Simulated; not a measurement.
ZnO under load (space group P6_3mc), the program with PBEsol with spin-orbit coupling, rigid bands. Condition of this run: hydrostatic pressure 5 GPa (the target of the relaxation). Band gap 0.73 eV, N_c = 1.55e18 cm⁻³ and N_v = 7.25e19 cm⁻³ at 300 K, conductivity masses along y (a = (3.20, 0.00, 0.00) Å; b = (-1.60, 2.77, 0.00) Å; c = (0.00, 0.00, 5.16) Å) of 0.161 mₑ (electrons) and 1.78 mₑ (holes). Take k_BT = 0.02585 eV.

Task: What thermal injection velocity √(2k_BT/πm) limits a ballistic channel along the direction named?

Result: 1.34e7 cm/s for electrons and 4.03e6 cm/s for holes, a ratio of √(m_h/m_e) = 3.33, for dilute carriers.

Task: Find the intrinsic carrier density and the intrinsic Fermi level.

Result: n_i = √(N_c N_v) exp(−E_g/2k_BT) = 1.06e19 × exp(−14.12) = 7.8e12 cm⁻³. The level lies (k_BT/2) ln(N_v/N_c) = 50 meV from mid-gap (positive towards the conduction band). Each 0.1 eV added to the gap lowers n_i by a factor of 6.9.

Task: What built-in voltage has an abrupt junction with N_A = 1e16 and N_D = 1e17 cm⁻³, all dopants ionised?

Result: V_bi = E_g/e − (k_BT/e) ln(N_c N_v/(N_A N_D)) = 0.73 − 0.02585 × 11.63 = 0.43 V, for the computed gap.

Rigid bands with the computed gap; masses take one relaxation time for all states. PBEsol puts the gap of ZnO far below the measured one, so real ZnO has a vastly lower n_i and a much higher V_bi than found here.
